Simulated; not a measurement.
Consider this model of molten carbon (C150). The frame is taken from the liquid, at a set temperature of 4500 K (mean kinetic temperature of the stretch 4642 K), run with the CHGNet potential and a short-range wall. The volume is set by the preparation, not predicted. It is a model cell: composition and starting density were chosen by hand, and all elements were melted together. Levels lie close to the Fermi energy in this frame, and no moments were tried. The stretch lasted under a few ps.

```
CELL_PARAMETERS angstrom
     10.80528     0.00000     0.00000
      0.00000    10.80528     0.00000
      0.00000     0.00000    10.80528
ATOMIC_POSITIONS crystal
  C  0.56536 0.41911 0.08501
  C  0.30125 0.71913 0.48737
  C  0.93422 0.03865 0.01665
  C  0.10232 0.80707 0.62905
  C  0.59489 0.15140 0.84663
  C  0.86030 0.35386 0.94784
  C  0.52865 0.48835 0.98445
  C  0.41570 0.86599 0.18374
  C  0.33141 0.28020 0.10780
  C  0.28759 0.84028 0.72879
  C  0.87301 0.58694 0.02405
  C  0.06695 0.74925 0.06624
  C  0.15701 0.69354 0.40793
  C  0.04743 0.22380 0.41763
  C  0.45649 0.08287 0.87836
  C  0.02077 0.59444 0.47509
  C  0.84434 0.45814 0.68522
  C  0.23266 0.77437 0.61561
  C  0.33092 0.91185 0.27095
  C  0.13380 0.24654 0.33439
  C  0.99671 0.82113 0.83213
  C  0.91785 0.39110 0.57634
  C  0.74496 0.79385 0.72507
  C  0.02459 0.18888 0.55215
  C  0.07832 0.08327 0.04426
  C  0.39360 0.75552 0.10732
  C  0.95918 0.68706 0.84236
  C  0.93299 0.72638 0.35163
  C  0.04953 0.36392 0.35328
  C  0.91522 0.87616 0.34230
  C  0.69562 0.88752 0.15088
  C  0.14538 0.90480 0.19103
  C  0.43537 0.97071 0.10537
  C  0.51855 0.68255 0.10003
  C  0.07695 0.03009 0.20562
  C  0.97285 0.50991 0.52577
  C  0.70117 0.48798 0.24346
  C  0.30734 0.15756 0.13437
  C  0.91673 0.02263 0.67946
  C  0.11041 0.87411 0.85876
  C  0.76919 0.24393 0.65494
  C  0.48981 0.13179 0.34249
  C  0.64463 0.39664 0.81742
  C  0.83375 0.56388 0.22025
  C  0.19409 0.68018 0.24798
  C  0.49992 0.62908 0.98734
  C  0.21171 0.65722 0.89153
  C  0.81116 0.81830 0.40613
  C  0.50382 0.14175 0.47968
  C  0.78341 0.66134 0.76182
  C  0.19982 0.97178 0.09799
  C  0.24797 0.45431 0.67588
  C  0.66922 0.37024 0.17348
  C  0.56863 0.29653 0.78715
  C  0.02568 0.70321 0.42261
  C  0.96279 0.70128 0.98946
  C  0.54319 0.51170 0.26348
  C  0.94678 0.06302 0.28042
  C  0.73781 0.77806 0.94964
  C  0.74017 0.35371 0.49121
  C  0.26895 0.60131 0.17935
  C  0.90565 0.44454 0.26560
  C  0.67093 0.05394 0.78430
  C  0.83752 0.12392 0.70439
  C  0.29775 0.68449 0.07445
  C  0.85729 0.12935 0.17615
  C  0.52914 0.84331 0.68724
  C  0.56029 0.08650 0.94605
  C  0.44668 0.42455 0.16193
  C  0.43590 0.04403 0.77420
  C  0.50926 0.25851 0.68990
  C  0.15680 0.54954 0.48453
  C  0.63476 0.79646 0.61728
  C  0.81962 0.57339 0.64341
  C  0.13222 0.94603 0.41779
  C  0.70291 0.72593 0.38454
  C  0.78028 0.65464 0.88534
  C  0.44034 0.79695 0.77565
  C  0.17712 0.69284 0.01089
  C  0.40835 0.51455 0.69494
  C  0.90185 0.94072 0.23643
  C  0.70235 0.90511 0.55945
  C  0.95438 0.95484 0.78215
  C  0.53140 0.20984 0.19921
  C  0.83999 0.23974 0.93417
  C  0.46425 0.58295 0.56987
  C  0.92986 0.21441 0.46578
  C  0.78083 0.78609 0.09827
  C  0.24805 0.45690 0.45121
  C  0.31230 0.31632 0.97906
  C  0.85276 0.13592 0.05123
  C  0.16137 0.12313 0.31959
  C  0.14381 0.12398 0.62499
  C  0.10865 0.75997 0.20199
  C  0.47859 0.44330 0.47789
  C  0.44152 0.68202 0.87243
  C  0.81686 0.89216 0.52302
  C  0.62974 0.73280 0.28770
  C  0.12418 0.23186 0.07135
  C  0.20895 0.32113 0.66726
  C  0.79905 0.66112 0.09979
  C  0.85813 0.33244 0.46237
  C  0.37463 0.02989 0.52786
  C  0.27958 0.10108 0.28187
  C  0.82474 0.14925 0.83887
  C  0.37434 0.94132 0.42099
  C  0.96663 0.97511 0.42475
  C  0.29018 0.24088 0.59299
  C  0.42572 0.68317 0.52416
  C  0.12773 0.52725 0.71231
  C  0.66196 0.69438 0.52883
  C  0.25495 0.13659 0.55393
  C  0.54725 0.07977 0.10900
  C  0.71635 0.26271 0.17285
  C  0.29867 0.04009 0.07040
  C  0.19903 0.76857 0.84727
  C  0.03970 0.43582 0.98518
  C  0.35724 0.41704 0.48633
  C  0.44519 0.57028 0.81958
  C  0.19980 0.06004 0.96511
  C  0.43895 0.30381 0.19974
  C  0.95078 0.05521 0.52650
  C  0.42427 0.79432 0.45703
  C  0.13057 0.45394 0.90877
  C  0.10655 0.10094 0.75534
  C  0.92207 0.47447 0.96576
  C  0.88579 0.02125 0.88060
  C  0.69791 0.25947 0.55583
  C  0.16369 0.02062 0.85081
  C  0.58323 0.48224 0.36518
  C  0.56230 0.50635 0.85748
  C  0.39031 0.04123 0.33065
  C  0.66732 0.03750 0.14387
  C  0.69533 0.46763 0.44197
  C  0.73873 0.58319 0.54801
  C  0.73563 0.83983 0.83371
  C  0.45201 0.98113 0.65226
  C  0.13586 0.87159 0.50245
  C  0.82322 0.89193 0.15562
  C  0.56247 0.20381 0.58132
  C  0.35759 0.50863 0.15229
  C  0.76822 0.35888 0.73437
  C  0.57228 0.62421 0.20900
  C  0.74572 0.14059 0.14781
  C  0.38214 0.33294 0.66375
  C  0.16961 0.54255 0.82526
  C  0.04931 0.28506 0.16000
  C  0.71686 0.96761 0.83297
  C  0.98542 0.36853 0.22263
  C  0.23001 0.38845 0.91773
```

The numbers are results of PBE-D3(BJ), scalar-relativistic without spin-orbit coupling (plane waves to 420 eV, PAW), not measurements. Sampling: one k-point at (1/4, 1/4, 1/4); Fermi-Dirac width 0.1 eV; no spin polarisation. One k-point is coarse where levels lie close to the Fermi energy, as here: forces can move by some tenths of an eV/Å on a denser mesh.

**Question.** What static pressure (without the ions' kinetic part) does the frame have on this sampling and cutoff?

**Answer.** 6.77 GPa

**Question.** Predict the force on each atom.

**Answer.** 
```tsv
atom	Fx	Fy	Fz
C1	-0.85	-0.13	0.13
C2	-2.48	4.07	2.23
C3	0.73	-0.18	-4.85
C4	1.98	1.11	-5.11
C5	3.24	2.42	-3.29
C6	0.69	5.35	0.16
C7	2.92	2.88	-2.05
C8	-1.90	0.06	-0.64
C9	2.24	-2.74	-0.89
C10	2.16	-5.40	1.50
C11	0.18	3.71	-4.50
C12	0.91	-4.38	-0.94
C13	7.17	-2.98	-2.80
C14	-3.49	1.23	3.40
C15	-0.39	0.08	2.18
C16	4.86	0.43	-0.10
C17	1.33	-8.48	-1.44
C18	0.78	1.65	1.58
C19	-0.08	0.83	2.43
C20	2.44	0.73	-2.05
C21	-0.61	4.19	-3.15
C22	1.96	7.56	-0.23
C23	-0.76	-7.74	-4.21
C24	4.72	-3.24	0.79
C25	-0.18	1.97	2.15
C26	6.32	2.54	1.97
C27	0.79	3.50	3.72
C28	-4.05	6.16	-2.30
C29	3.32	-2.30	-0.05
C30	0.62	-2.47	1.46
C31	-1.41	5.27	1.63
C32	-2.15	-0.54	3.36
C33	0.91	3.18	-1.52
C34	-2.77	0.49	-0.52
C35	-0.22	0.14	1.07
C36	-6.34	-11.11	5.92
C37	3.92	-0.47	-1.91
C38	-1.82	-1.55	3.85
C39	-0.18	1.97	-5.92
C40	3.09	-1.97	0.37
C41	4.52	-3.72	4.63
C42	2.84	1.07	2.25
C43	1.22	-0.03	-3.10
C44	-2.41	-3.27	1.54
C45	-0.99	-0.97	4.89
C46	0.33	-0.82	1.60
C47	-1.42	-3.31	-2.11
C48	-0.27	-2.49	1.76
C49	-2.06	-0.74	-2.11
C50	1.43	1.08	-7.05
C51	-2.80	-2.16	-2.52
C52	-2.99	0.35	0.94
C53	0.37	5.52	-2.66
C54	3.04	-2.91	4.91
C55	2.96	0.59	1.28
C56	1.43	-3.44	-0.97
C57	-2.44	4.71	-6.46
C58	-0.93	-1.45	-5.59
C59	1.93	-2.99	-2.92
C60	-4.37	2.21	-4.71
C61	2.73	-3.89	-0.08
C62	-5.46	6.77	-1.52
C63	-4.35	9.42	-3.58
C64	-2.32	5.96	2.14
C65	-3.61	-0.28	-0.68
C66	13.12	1.41	7.90
C67	-6.16	1.05	0.69
C68	-1.97	1.36	8.79
C69	4.40	2.98	3.18
C70	-2.03	-3.65	-9.68
C71	-5.21	1.12	-4.83
C72	2.80	-0.19	-3.41
C73	3.81	2.46	1.15
C74	-2.24	3.02	5.18
C75	-2.77	5.02	-3.42
C76	-0.35	3.61	3.28
C77	0.68	0.49	4.56
C78	-1.17	-0.70	-0.92
C79	0.76	1.72	2.57
C80	-2.04	1.18	-1.41
C81	0.80	0.61	0.19
C82	0.86	0.14	0.63
C83	-4.29	-0.90	1.48
C84	-1.73	-4.18	2.43
C85	-0.19	-3.85	0.15
C86	2.74	-9.92	4.10
C87	-4.65	-0.78	-0.04
C88	-1.63	0.29	-5.86
C89	-2.50	2.46	1.63
C90	-3.47	3.19	-0.78
C91	2.44	2.02	-1.35
C92	1.60	-2.46	-2.75
C93	-5.71	-0.45	3.19
C94	-1.48	3.69	-3.99
C95	0.97	3.08	-1.03
C96	0.74	1.86	0.25
C97	-3.37	-2.21	-1.27
C98	-1.60	-2.66	-2.64
C99	-5.21	-0.97	2.82
C100	2.97	3.31	0.83
C101	0.88	-6.47	6.92
C102	5.15	-1.00	1.60
C103	1.54	1.34	2.98
C104	4.01	0.71	-2.03
C105	3.50	-3.26	-0.18
C106	0.50	-1.26	0.64
C107	4.03	0.99	-1.74
C108	2.79	9.03	3.38
C109	-2.02	5.61	-4.36
C110	2.35	-1.68	-3.97
C111	0.66	-3.04	-1.52
C112	2.18	-7.44	-0.52
C113	-2.58	-0.68	-1.92
C114	-1.54	-2.01	0.95
C115	4.41	2.76	-1.97
C116	1.80	8.38	-4.39
C117	-1.59	0.41	-0.20
C118	-0.41	0.58	-3.08
C119	1.56	-4.45	-8.04
C120	-0.72	-2.33	2.70
C121	-2.88	-2.08	-2.41
C122	-1.18	0.48	2.84
C123	-3.09	0.11	-0.18
C124	-0.89	-1.37	1.05
C125	4.40	-1.89	-2.06
C126	-3.70	-3.62	2.79
C127	1.36	0.61	2.35
C128	-6.81	-3.35	0.08
C129	-2.77	-2.22	-4.60
C130	0.47	-5.25	14.64
C131	1.07	-3.71	0.46
C132	-0.26	0.28	-1.99
C133	-4.01	-5.24	0.06
C134	-0.38	3.11	0.94
C135	-3.20	1.55	-3.74
C136	-2.77	6.35	7.67
C137	-1.28	0.08	3.12
C138	-1.53	-3.44	7.62
C139	0.97	0.15	-1.79
C140	0.94	0.96	-2.86
C141	-5.55	3.54	1.74
C142	-1.51	4.06	1.90
C143	0.43	7.01	0.41
C144	-7.52	-2.01	-1.32
C145	1.87	-2.98	-1.46
C146	0.24	5.55	1.64
C147	1.97	-0.67	-4.71
C148	4.55	-8.45	4.28
C149	3.02	-1.47	1.71
C150	8.71	-6.47	3.59
```
(forces in eV/Å)
